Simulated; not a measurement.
The reference is Cs₂SnI₆ (space group Fm-3m, No. 225; a = 11.5502 Å). Axes: x, y, z lie along the cube axes.

Structures relaxed with PBEsol (PAW; 420 eV plane waves; no spin-orbit coupling).

Base:

Simulated powder pattern, Mo Kα, λ = 0.71073 Å (kinematic, ideal powder, no thermal factors, no anomalous dispersion; the 14 strongest lines at most, above 2 %, up to 2θ = 40°):

| 2θ (°) | I/Imax (%) | hkl |
|---|---|---|
| 6.11 | 9.8 | (111) |
| 7.06 | 4.2 | (200) |
| 9.98 | 4.9 | (220) |
| 11.71 | 5.7 | (311) |
| 12.24 | 100 | (222) |
| 14.14 | 84 | (400) |
| 20.05 | 66 | (440) |
| 23.55 | 52 | (622) |
| 24.62 | 25 | (444) |
| 28.50 | 12 | (800) |
| 31.12 | 23 | (662) |
| 31.95 | 33 | (840) |
| 35.09 | 25 | (844) |
| 37.29 | 17 | (10 2 2) |

After one change:

Simulated powder pattern, Mo Kα, λ = 0.71073 Å (kinematic, ideal powder, no thermal factors, no anomalous dispersion; the 14 strongest lines at most, above 2 %, up to 2θ = 40°):

```tsv
2θ (°)	I/Imax (%)
5.79	21
11.60	100
13.40	84
17.44	9.6
19.00	65
22.31	50
23.32	24
26.99	11
29.47	21
30.25	31
33.22	23
35.13	6.8
35.29	15
38.54	6.6
```

**Question.** Which change produced these results?
(A) isotropic strain +5.47 %
(B) biaxial strain −0.38 %, plane normal [001], relaxed out of plane
(C) uniaxial strain ε_xx = +5.81 %
(D) biaxial strain −3.47 %, plane normal [001], relaxed out of plane

**Answer.** A, isotropic strain +5.47 %. Its volume per atom is 50.22 Å³ against 42.80 Å³, and its space group is Fm-3m (No. 225).

Whether these cells are dynamically stable was not tested. The final runs are not spin-polarised.
